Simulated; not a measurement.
An ideal cubic perovskite cell is held by its symmetry; such compounds can tilt or shift off centre at room temperature.

## Evanescent states of TiPbO$_{3}$ (Pm-3m, cubic perovskite, 5 atoms a cell, 12.5 Å³ an atom, -5 GPa at this level) along the normal of (110)

Computed with r2SCAN (plane waves, PAW).

The gap is the functional's own, uncorrected, and κ follows it; spin-orbit coupling is left out. Mid-gap means the computed energy nearest the middle.

Energies count from the valence-band top; κ is the least over a 8×6 mesh across the current.

```json
[
 {"E (eV)": "0.06", "κ (1/Å)": "0.073", "where": "off Γ"},
 {"E (eV)": "0.17", "κ (1/Å)": "0.120", "where": "off Γ"},
 {"E (eV)": "0.28", "κ (1/Å)": "0.149", "where": "off Γ"},
 {"E (eV)": "0.39", "κ (1/Å)": "0.169", "where": "off Γ"},
 {"E (eV)": "0.49", "κ (1/Å)": "0.185", "where": "off Γ"},
 {"E (eV)": "0.60", "κ (1/Å)": "0.197", "where": "off Γ"},
 {"E (eV)": "0.71", "κ (1/Å)": "0.207", "where": "off Γ"},
 {"E (eV)": "0.82", "κ (1/Å)": "0.215", "where": "off Γ"},
 {"E (eV)": "0.94", "κ (1/Å)": "0.221", "where": "off Γ"},
 {"E (eV)": "1.04", "κ (1/Å)": "0.226", "where": "off Γ"},
 {"E (eV)": "1.16", "κ (1/Å)": "0.221", "where": "off Γ"},
 {"E (eV)": "1.26", "κ (1/Å)": "0.215", "where": "off Γ"},
 {"E (eV)": "1.38", "κ (1/Å)": "0.206", "where": "off Γ"},
 {"E (eV)": "1.49", "κ (1/Å)": "0.194", "where": "off Γ"},
 {"E (eV)": "1.59", "κ (1/Å)": "0.178", "where": "off Γ"},
 {"E (eV)": "1.71", "κ (1/Å)": "0.156", "where": "off Γ"},
 {"E (eV)": "1.81", "κ (1/Å)": "0.123", "where": "off Γ"},
 {"E (eV)": "1.93", "κ (1/Å)": "0.053", "where": "Γ"}
]
```

**Question.** How thick must the barrier be to attenuate the transmission by 10^4 when the electrodes' Fermi level lies at 1.26 eV, and what attenuation does that film give at 0.60 eV?

**Answer.** d = 4 ln 10 / (2 × 0.215) = 21.4 Å. At 0.60 eV it gives 4 × 0.197/0.215 = 3.7 decades.
